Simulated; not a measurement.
Results of PBE (plane waves, PAW) for cubic perovskite CsHgCl3.

Settings: plane-wave cutoff 500 eV, scalar-relativistic PAW data made under PBE.

Computed at the level's own relaxed cell.

Q: Give the computed equilibrium volume per atom and lattice constant a.

A: 
equilibrium volume per atom: 31.43 Å³/atom
lattice constant a: 5.397 Å

Measured, for comparison: equilibrium volume per atom 31.67 Å³/atom (temperature not stated, no zero-point or thermal correction; as tabulated in Moreira and Dias (2007), arXiv:cond-mat/0703451). Computed (rounded) less measured: equilibrium volume per atom -0.8 %. A static lattice is as a rule a little smaller and stiffer than an uncorrected measurement, which can account for part of this.

Note: the relaxation could not lower the start's symmetry, so the cell can be a saddle point above a distorted one.

Spin–orbit coupling is not included; it can shift volumes and moduli of such heavy elements.

Computed values are for the static lattice.

The result took roughly 60 core-seconds.
